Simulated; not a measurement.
## Worked sum: energy of one form of SiC4 over another

This concerns the energy of one form of SiC4 over another. The value is E(A) − E(B), in meV per atom.

A: SiC4 (Pn-3m), 10 atoms in the cell; this is a structure built by hand that this text hasn't matched to a measured one.
```
CELL_PARAMETERS angstrom
      5.63434     0.00000     0.00000
      0.00000     5.63434     0.00000
      0.00000     0.00000     5.63434
ATOMIC_POSITIONS crystal
  Si 0.50000 0.50000 0.50000
  Si 0.00000 0.00000 0.00000
  C  0.68727 0.68727 0.31273
  C  0.81273 0.81273 0.18727
  C  0.31273 0.68727 0.68727
  C  0.18727 0.81273 0.81273
  C  0.68727 0.31273 0.68727
  C  0.81273 0.18727 0.81273
  C  0.31273 0.31273 0.31273
  C  0.18727 0.18727 0.18727
```

B: SiC4 (Fd-3m), 10 atoms in the cell; this is a structure built by hand that this text hasn't matched to a measured one.
```
CELL_PARAMETERS angstrom
      0.00000     5.62788     5.62788
      5.62788     0.00000     5.62788
      5.62788     5.62788     0.00000
ATOMIC_POSITIONS crystal
  Si 0.50000 0.50000 0.50000
  Si 0.75000 0.75000 0.75000
  C  0.59361 0.59361 0.59361
  C  0.65639 0.65639 0.65639
  C  0.59361 0.21917 0.59361
  C  0.65639 0.03083 0.65639
  C  0.59361 0.59361 0.21917
  C  0.65639 0.65639 0.03083
  C  0.21917 0.59361 0.59361
  C  0.03083 0.65639 0.65639
```

The program with PAW potentials; structures come from PBE relaxations, nuclei static, no net charge. The program runs with its PAW set soft_1. Other levels take these structures. The lattices are those relaxed with PBE, so at other levels the solids can be strained, which adds to the spread. A dispersion term (D3(BJ), or D4 for r2SCAN) was computed beside these levels and is taken off wherever the name lacks it.

Total energies of the cells in eV, at zero smearing width. They compare only within one column; the weights balance every element.

| cell | atoms | weight | r2SCAN | LDA |
|---|---|---|---|---|
| A: SiC4 (Pn-3m) | 10 | +1 | -3283.30191 | -3150.96636 |
| B: SiC4 (Fd-3m) | 10 | −1 | -3283.17294 | -3150.76649 |

r2SCAN: (-3283.30191) − (-3283.17294) = -0.129 eV; dividing by 10 atoms gives -13 meV/atom.

LDA: (-3150.96636) − (-3150.76649) = -0.200 eV; dividing by 10 atoms gives -20 meV/atom.

What follows from the r2SCAN value: Against the thermal energy at 300 K, k_BT = 25.9 meV, the difference of 12.9 meV per atom is 0.50 k_BT. To turn the order at 1000 K, where k_BT = 86.2 meV, the higher one would need 0.15 k_B per atom more entropy. These figures leave out dispersion, which matters here: A is two interpenetrating nets of Si joined by C≡C links, B a single open net. With D4 the r2SCAN totals are -3283.878 eV for A and -3283.452 eV for B, so A lies lower by much more and the entropy needed is larger.
